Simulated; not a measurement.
End structure of a constructed model of the (000-1) surface of wurtzite AlN, N-terminated, 2x2 Al adatom at H3 (bottom of the slab: 3 H on 4 bottom sites):

```yaml
crystal:
  lattice:
    - [6.26051, 0.00000, 0.00000]
    - [-3.13025, 5.42176, 0.00000]
    - [0.00000, 0.00000, 29.50000]
  atoms:
    - { symbol: Al, position: [0.33076, 0.16924, 0.32802] }
    - { symbol: Al, position: [0.83850, 0.16924, 0.32805] }
    - { symbol: Al, position: [0.33076, 0.66150, 0.32805] }
    - { symbol: Al, position: [0.83336, 0.66664, 0.34123] }
    - { symbol: N, position: [0.16670, 0.33330, 0.35264] }
    - { symbol: N, position: [0.66631, 0.33265, 0.35169] }
    - { symbol: N, position: [0.16735, 0.83369, 0.35169] }
    - { symbol: N, position: [0.66636, 0.83364, 0.35172] }
    - { symbol: Al, position: [0.16667, 0.33333, 0.41636] }
    - { symbol: Al, position: [0.66667, 0.33333, 0.41636] }
    - { symbol: Al, position: [0.16667, 0.83333, 0.41636] }
    - { symbol: Al, position: [0.66667, 0.83333, 0.41636] }
    - { symbol: N, position: [0.33333, 0.16667, 0.43651] }
    - { symbol: N, position: [0.83333, 0.16667, 0.43651] }
    - { symbol: N, position: [0.33333, 0.66667, 0.43651] }
    - { symbol: N, position: [0.83333, 0.66667, 0.43651] }
    - { symbol: Al, position: [0.33336, 0.16664, 0.50045] }
    - { symbol: Al, position: [0.83344, 0.16681, 0.50097] }
    - { symbol: Al, position: [0.33319, 0.66656, 0.50097] }
    - { symbol: Al, position: [0.83348, 0.66652, 0.50138] }
    - { symbol: N, position: [0.16788, 0.33212, 0.52220] }
    - { symbol: N, position: [0.66437, 0.33223, 0.52222] }
    - { symbol: N, position: [0.16777, 0.83563, 0.52222] }
    - { symbol: N, position: [0.66676, 0.83324, 0.52132] }
    - { symbol: Al, position: [0.16820, 0.33180, 0.58666] }
    - { symbol: Al, position: [0.66358, 0.33174, 0.58672] }
    - { symbol: Al, position: [0.16826, 0.83642, 0.58672] }
    - { symbol: Al, position: [0.66665, 0.83335, 0.58532] }
    - { symbol: N, position: [0.33334, 0.16666, 0.61258] }
    - { symbol: N, position: [0.83386, 0.16769, 0.60536] }
    - { symbol: N, position: [0.33231, 0.66614, 0.60536] }
    - { symbol: N, position: [0.83386, 0.66614, 0.60536] }
    - { symbol: Al, position: [0.33334, 0.16666, 0.68054] }
    - { symbol: Al, position: [0.82286, 0.14565, 0.66879] }
    - { symbol: Al, position: [0.35435, 0.67714, 0.66879] }
    - { symbol: Al, position: [0.82285, 0.67715, 0.66880] }
    - { symbol: N, position: [0.15524, 0.34476, 0.69476] }
    - { symbol: N, position: [0.68957, 0.34476, 0.69475] }
    - { symbol: N, position: [0.15524, 0.81043, 0.69475] }
    - { symbol: N, position: [0.66668, 0.83332, 0.68860] }
    - { symbol: H, position: [0.33224, 0.16776, 0.27418] }
    - { symbol: H, position: [0.83546, 0.16758, 0.27421] }
    - { symbol: H, position: [0.33242, 0.66454, 0.27421] }
    - { symbol: Al, position: [0.00002, 0.49998, 0.72265] }
```

Set-up: 44 atoms, 13.1 Å thick at the start with caps and adatoms (thin: gaps and levels are the slab's own); mesh 4x4x1; 0.025 eV smearing; dipole correction on; single point; on the structure that PBE left under its start's symmetry; no spin, no spin-orbit, no U. In PBE it is, or lies within 0.01 eV a 1x1 cell of, the lowest of the 2 structures of its composition computed so far; subsurface sites and larger cells were not tried.

Problem. Give the gap of the slab on its k-mesh at the level r2SCAN, at the PBE geometry.

Solution. 0.54 eV

Problem. Estimate the highest filled level below the top vacuum level that r2SCAN, at the PBE geometry returns for this input.

Solution. 3.27 eV
